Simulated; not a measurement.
Ge₃N₄ (P6₃/m, No. 176; cell taken from a computed entry), treated with r²SCAN+SOC (PAW).

Run with plane-wave cutoff 560 eV, 6×6×12 k mesh (along the axes of the cell as run), Fermi–Dirac smearing 0.01 eV, PAW data made under PBE.

Cell (relaxed with PBEsol):

```cif
data_Ge6N8
_chemical_formula_sum 'Ge6 N8'
_space_group_name_H-M_alt 'P 1'
_space_group_IT_number 1
_cell_length_a 8.05675
_cell_length_b 8.05675
_cell_length_c 3.08467
_cell_angle_alpha 90.000
_cell_angle_beta 90.000
_cell_angle_gamma 120.000
loop_
_space_group_symop_operation_xyz
  'x, y, z'
loop_
_atom_site_label
_atom_site_type_symbol
_atom_site_fract_x
_atom_site_fract_y
_atom_site_fract_z
_atom_site_occupancy
Ge1 Ge 0.83059 0.23718 0.75000 1
Ge2 Ge 0.16941 0.76282 0.25000 1
Ge3 Ge 0.59341 0.83059 0.25000 1
Ge4 Ge 0.40659 0.16941 0.75000 1
Ge5 Ge 0.76282 0.59341 0.75000 1
Ge6 Ge 0.23718 0.40659 0.25000 1
N1 N 0.66667 0.33333 0.75000 1
N2 N 0.33333 0.66667 0.25000 1
N3 N 0.66962 0.97424 0.75000 1
N4 N 0.33038 0.02576 0.25000 1
N5 N 0.69538 0.66962 0.25000 1
N6 N 0.30462 0.33038 0.75000 1
N7 N 0.02576 0.69538 0.75000 1
N8 N 0.97424 0.30462 0.25000 1
```

**Question.** Estimate the band gap that the calculation returns.

**Answer.** 
* **band gap**: 2.60 eV (direct)

Note: cell and atoms aren't relaxed at this level (largest force component 0.05 eV/Å, pressure -1.2 GPa); this cell isn't known to be the ambient phase, and symmetry holds it in the calculation.

Computing time: very roughly 40 core-minutes.
